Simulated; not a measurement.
Cd vacancy + 1 H in zinc-blende CdSe

Method: PBE, PAW (plane waves to 420 eV). The supercell holds 64 host sites (2×2×2 repeats of a cell of 8 atoms), with a 2×2×2 shifted k-point sampling for the final energies. Sites at the start: the Cd site; 1 H on the vacancy's neighbours. Energies of charged states are corrected for periodic images (point charge plus alignment at distant sites). Dielectric constants: PBE linear response of the host. Host gap at this level: 0.49 eV. These values are not converged in cell size to better than tenths of an eV. Levels are measured in PBE's own, too narrow, gap. Spin–orbit coupling is left out. Each state is the lowest found from its start.

The name describes the start; the neighbours show where the atoms ended.

Charges with a result: +1, 0, −1. Others weren't obtained, and one of them could lie lower, also by skipping a charge.

```
charge         moment (μB)  largest move off a lattice site (Å)     neighbours of the last H atom of the defect at the end (Å)  image correction with alignment (eV)
------  ------------------  -----------------------------------  -------------------------------------------------------------  ------------------------------------
+1†     not spin-polarised                                 0.27  Se 1.49, Se 3.28, Se 3.28, Se 3.28, Cd 3.42, Cd 3.42, Cd 3.42                                 -0.18
0†                     1.0                                 0.27  Se 1.49, Se 3.27, Se 3.27, Se 3.27, Cd 3.43, Cd 3.43, Cd 3.43                                  0.01
−1      not spin-polarised                                 0.27  Se 1.49, Se 3.23, Se 3.23, Se 3.24, Cd 3.43, Cd 3.43, Cd 3.43                                  0.33
```

† Not settled in this cell, so no level is given: charge +1: a level filled in part, carriers not clearly localised, level within 0.1 eV of a band edge or past it; charge 0: a level filled in part, carriers not clearly localised, level within 0.1 eV of a band edge or past it.

Flagged in the runs: a strain field that reaches the edge of the cell.
